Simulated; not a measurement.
Starting structure for a constructed model of the (111)A surface of zinc-blende BP, B-terminated, 2x2 O adatom at T4 (bottom of the slab: 3 H on 4 bottom sites).

```yaml
crystal:
  lattice:
    - [6.43241, 0.00000, 0.00000]
    - [-3.21621, 5.57063, 0.00000]
    - [0.00000, 0.00000, 30.00000]
  atoms:
    - { symbol: P, position: [0.00000, 0.00000, 0.31843] }
    - { symbol: P, position: [0.50000, 0.00000, 0.31843] }
    - { symbol: P, position: [0.00000, 0.50000, 0.31843] }
    - { symbol: P, position: [0.50000, 0.50000, 0.31843] }
    - { symbol: B, position: [0.33333, 0.16667, 0.34032] }
    - { symbol: B, position: [0.83333, 0.16667, 0.34032] }
    - { symbol: B, position: [0.33333, 0.66667, 0.34032] }
    - { symbol: B, position: [0.83333, 0.66667, 0.34032] }
    - { symbol: P, position: [0.33333, 0.16667, 0.40597] }
    - { symbol: P, position: [0.83333, 0.16667, 0.40597] }
    - { symbol: P, position: [0.33333, 0.66667, 0.40597] }
    - { symbol: P, position: [0.83333, 0.66667, 0.40597] }
    - { symbol: B, position: [0.16667, 0.33333, 0.42785] }
    - { symbol: B, position: [0.66667, 0.33333, 0.42785] }
    - { symbol: B, position: [0.16667, 0.83333, 0.42785] }
    - { symbol: B, position: [0.66667, 0.83333, 0.42785] }
    - { symbol: P, position: [0.16667, 0.33333, 0.49350] }
    - { symbol: P, position: [0.66667, 0.33333, 0.49350] }
    - { symbol: P, position: [0.16667, 0.83333, 0.49350] }
    - { symbol: P, position: [0.66667, 0.83333, 0.49350] }
    - { symbol: B, position: [0.00000, 0.00000, 0.51538] }
    - { symbol: B, position: [0.50000, 0.00000, 0.51538] }
    - { symbol: B, position: [0.00000, 0.50000, 0.51538] }
    - { symbol: B, position: [0.50000, 0.50000, 0.51538] }
    - { symbol: P, position: [0.00000, 0.00000, 0.58103] }
    - { symbol: P, position: [0.50000, 0.00000, 0.58103] }
    - { symbol: P, position: [0.00000, 0.50000, 0.58103] }
    - { symbol: P, position: [0.50000, 0.50000, 0.58103] }
    - { symbol: B, position: [0.33333, 0.16667, 0.60292] }
    - { symbol: B, position: [0.83333, 0.16667, 0.60292] }
    - { symbol: B, position: [0.33333, 0.66667, 0.60292] }
    - { symbol: B, position: [0.83333, 0.66667, 0.60292] }
    - { symbol: P, position: [0.33333, 0.16667, 0.66857] }
    - { symbol: P, position: [0.83333, 0.16667, 0.66857] }
    - { symbol: P, position: [0.33333, 0.66667, 0.66857] }
    - { symbol: P, position: [0.83333, 0.66667, 0.66857] }
    - { symbol: B, position: [0.16667, 0.33333, 0.69045] }
    - { symbol: B, position: [0.66667, 0.33333, 0.69045] }
    - { symbol: B, position: [0.16667, 0.83333, 0.69045] }
    - { symbol: B, position: [0.66667, 0.83333, 0.69045] }
    - { symbol: H, position: [0.00000, 0.00000, 0.27043] }
    - { symbol: H, position: [0.50000, 0.00000, 0.27043] }
    - { symbol: H, position: [0.00000, 0.50000, 0.27043] }
    - { symbol: O, position: [0.33333, 0.16667, 0.72957] }
```

Level of theory: PBE (plane waves to 420 eV, PAW).

Model: 44-atom slab, 13.8 Å thick at the start with caps and adatoms (thin: gaps and levels are the slab's own), 4x4x1 mesh, Fermi-Dirac 0.025 eV, dipole correction, 8 atoms held, the rest relaxed; symmetry of the start imposed; spin-polarised, no spin-orbit, no U. Held atoms (counted from 1): 9, 10, 11, 12, 13, 14, 15, 16.

Problem. Which atoms move most when this structure relaxes, how far, and what energy is gained?

Solution. the energy falls by 3.54 eV; 2 B–O bonds formed. The run ends with a moment of 1.0 μB a cell. In PBE it lies 0.04 eV a 1x1 cell over the lowest computed structure of the same composition (2x2 O adatom at H3). Moves over a fifth of the largest (Å, atoms counted from 1):

```json
[
 {"atom": "O44", "Δx": "0.00", "Δy": "1.26", "Δz": "0.00"},
 {"atom": "P34", "Δx": "0.00", "Δy": "0.31", "Δz": "0.66"},
 {"atom": "B37", "Δx": "0.50", "Δy": "0.21", "Δz": "0.19"},
 {"atom": "B38", "Δx": "-0.50", "Δy": "0.21", "Δz": "0.19"},
 {"atom": "B40", "Δx": "0.00", "Δy": "0.33", "Δz": "-0.37"}
]
```

Path of the relaxation:

```csv
step,E − E_final (eV)
1,3.536
4,1.808
6,1.802
9,1.423
12,0.235
15,0.022
17,0.006
20,0.000
```
